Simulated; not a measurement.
## Step by step: formation energy of NbP (I4₁md) from the elements

Consider the formation energy of NbP (I4₁md) from the elements. Reaction: P (black phosphorus) + Nb (bcc) → NbP (I4₁md). The sign is products less reactants. The value is per atom of the solid.

NbP (I4₁md), 4 atoms in the cell; this is a cell from a database of computed structures that this text hasn't matched to a measured one; spin state with PBE: run without spin. Conventional cell: a = b = 3.315 Å, c = 11.262 Å, α = β = γ = 90.00°.

The program with PAW potentials; structures come from PBE+D3(BJ) relaxations, nuclei static, no net charge. The program runs with its default PAW set. Other levels take these structures. The lattices are those relaxed with PBE+D3(BJ), so at other levels the solids can be strained.

Total energies of the cells in eV, at zero smearing width. They compare only within one column; the weights balance every element.

| cell | atoms | weight | r2SCAN+D4 |
|---|---|---|---|
| NbP (I4₁md) | 4 | +2 | -10650.58188 |
| P (black phosphorus) | 4 | −1 | -3037.10579 |
| Nb (bcc) | 1 | −4 | -4563.73171 |

r2SCAN+D4: 2 × (-10650.58188) − (-3037.10579) − 4 × (-4563.73171) = -9.131 eV; dividing by 8 atoms gives -1.14 eV/atom.

What follows from the r2SCAN+D4 value: A formula unit of NbP has 2 atoms, so it forms with -1.1414 × 2 = -2.283 eV, or -220.3 kJ/mol at 96.485 kJ/mol per eV.
